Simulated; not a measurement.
**Cu: x(Au) = 0.75, 4 atoms, Cmmm**

Take Cu in the fcc (Cu type) structure (space group Fm-3m, No. 225; a = 3.630 Å) as the base.

The other end (x = 1) is Au in the fcc (Cu type) structure (space group Fm-3m, No. 225): 17.96 Å³/atom, gap zero.

One thing is altered: a fraction x = 0.75 of the Cu sites is given to Au, ordered in a cell of 4 atoms (starting symmetry Cmmm) and fully relaxed.

Method: Kohn–Sham DFT with the PBE functional, run with PAW and 420 eV plane waves, spin-orbit coupling left out. Γ-centred 10×10×16 mesh, Fermi–Dirac width 0.05 eV, for the changed cell.

```json
[
 {"quantity": "volume per atom", "base": "11.96 Å³", "changed": "16.69 Å³", "shift": "+4.73 Å³"},
 {"quantity": "density", "base": "8.83 g/cm³", "changed": "16.28 g/cm³", "shift": "+7.45 g/cm³"},
 {"quantity": "band gap", "base": "zero", "changed": "zero", "shift": "–"},
 {"quantity": "mixing energy (to 0.01 eV only: unlike meshes or grids)", "base": "–", "changed": "+0.01 eV/atom", "shift": "–"},
 {"quantity": "deviation of the volume from the linear (Vegard-type) interpolation", "base": "–", "changed": "+1.4 %", "shift": "–"}
]
```

Final structure:

```xyz
4
Lattice="2.8512 -3.9760 0.0000 2.8512 3.9760 0.0000 0.0000 0.0000 2.9441" Properties=species:S:1:pos:R:3 pbc="T T T"
Cu     0.0000     0.0000     0.0000
Au     1.4256    -1.9880     1.4721
Au     1.4256     1.9880     1.4721
Au     2.8512     0.0000     0.0000
```

Each cell is one ordered arrangement of few atoms, which overstates ordering effects compared with a random alloy. Whether these cells are dynamically stable was not tested. The final runs are not spin-polarised.
